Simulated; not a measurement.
## What biaxial strain +0.42 %, plane normal [111], relaxed out of plane does to Ge

Base system: Ge in the diamond structure (space group Fd-3m, No. 227; a = 5.762 Å). Axes: x, y, z lie along the cube axes.

Modification: tensile biaxial strain of 0.42 % in the plane normal to [111], as in epitaxy on a mismatched substrate; the out-of-plane cell vector and the atoms relax.

All numbers come from PBE (plane waves to 420 eV, PAW, spin-orbit coupling left out). Γ-centred 14×14×14 mesh, Fermi–Dirac width 0.05 eV.

```tsv
quantity	base	changed	shift
volume per atom	23.91 Å³	24.07 Å³	+0.16 Å³
space group	Fd-3m (No. 227)	R-3m (No. 166)	–
shortest interatomic distance	2.495 Å	2.496 Å	+0.001 Å
energy relative to the base (free energy F)	0 meV/atom	+0.4 meV/atom	+0.4 meV/atom
pressure (mean of the normal stresses, compression positive)	0.0 GPa	-0.4 GPa	-0.4 GPa
band gap	zero	zero	–
out-of-plane strain (rough)	–	-0.16 %	–
```

Without a gap, meshes like the base's 14×14×14 leave anisotropic stresses uncertain by several tenths of a GPa, and small strain energies with them. No phonon test of stability was made. The zero or small gap of Ge can change with the level of theory.

The program is an electronic-structure code.
